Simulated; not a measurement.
A computed series for FeS2: pressure series

The parent structure is FeS$_{2}$ (space group Pa-3, No. 205; non-magnetic).

```cif
data_Fe4S8
_chemical_formula_sum 'Fe4 S8'
_space_group_name_H-M_alt 'P 1'
_space_group_IT_number 1
_cell_length_a 5.40354
_cell_length_b 5.40354
_cell_length_c 5.40354
_cell_angle_alpha 90.000
_cell_angle_beta 90.000
_cell_angle_gamma 90.000
loop_
_space_group_symop_operation_xyz
  'x, y, z'
loop_
_atom_site_label
_atom_site_type_symbol
_atom_site_fract_x
_atom_site_fract_y
_atom_site_fract_z
_atom_site_occupancy
Fe1 Fe 0.00000 0.00000 0.00000 1
Fe2 Fe 0.50000 0.50000 0.00000 1
Fe3 Fe 0.00000 0.50000 0.50000 1
Fe4 Fe 0.50000 0.00000 0.50000 1
S1 S 0.38261 0.38261 0.38261 1
S2 S 0.88261 0.11739 0.61739 1
S3 S 0.61739 0.88261 0.11739 1
S4 S 0.11739 0.61739 0.88261 1
S5 S 0.61739 0.61739 0.61739 1
S6 S 0.11739 0.88261 0.38261 1
S7 S 0.38261 0.11739 0.88261 1
S8 S 0.88261 0.38261 0.11739 1
```

Cell and atoms are relaxed at each pressure.

Levels (PAW, earlier PAW set): PBE (420 eV, without spin-orbit coupling); r2SCAN (500 eV, without spin-orbit coupling).

The base cell above is that of PBE; each level relaxes its own structures.

```json
[
 {"case": "pressure −2 GPa", "lattice parameter a, PBE": "5.427 Å", "lattice parameter a, r2SCAN": "?"},
 {"case": "pressure −1 GPa", "lattice parameter a, PBE": "5.415 Å", "lattice parameter a, r2SCAN": "?"},
 {"case": "pressure 0.3 GPa", "lattice parameter a, PBE": "5.400 Å", "lattice parameter a, r2SCAN": "5.401 Å"},
 {"case": "pressure 0.7 GPa", "lattice parameter a, PBE": "5.396 Å", "lattice parameter a, r2SCAN": "5.396 Å"},
 {"case": "pressure 1.5 GPa", "lattice parameter a, PBE": "5.387 Å", "lattice parameter a, r2SCAN": "5.387 Å"},
 {"case": "pressure 3 GPa", "lattice parameter a, PBE": "5.371 Å", "lattice parameter a, r2SCAN": "?"},
 {"case": "pressure 5 GPa", "lattice parameter a, PBE": "5.350 Å", "lattice parameter a, r2SCAN": "?"},
 {"case": "pressure 7.5 GPa", "lattice parameter a, PBE": "5.326 Å", "lattice parameter a, r2SCAN": "5.326 Å"},
 {"case": "pressure 10 GPa", "lattice parameter a, PBE": "5.304 Å", "lattice parameter a, r2SCAN": "5.304 Å"}
]
```

**Question.** Complete the table.

**Answer.** 
- pressure −2 GPa, lattice parameter a, r2SCAN: 5.428 Å
- pressure −1 GPa, lattice parameter a, r2SCAN: 5.416 Å
- pressure 3 GPa, lattice parameter a, r2SCAN: 5.371 Å
- pressure 5 GPa, lattice parameter a, r2SCAN: 5.350 Å

The two levels differ by at most about 0.001 Å. They put the cases in the same order.

Load acts through the strain it causes; cell and atoms are relaxed under it. No phonon test of stability was made. No other phases were tried under pressure. Seeded moments were not kept for the base. All final runs are without spin polarisation.
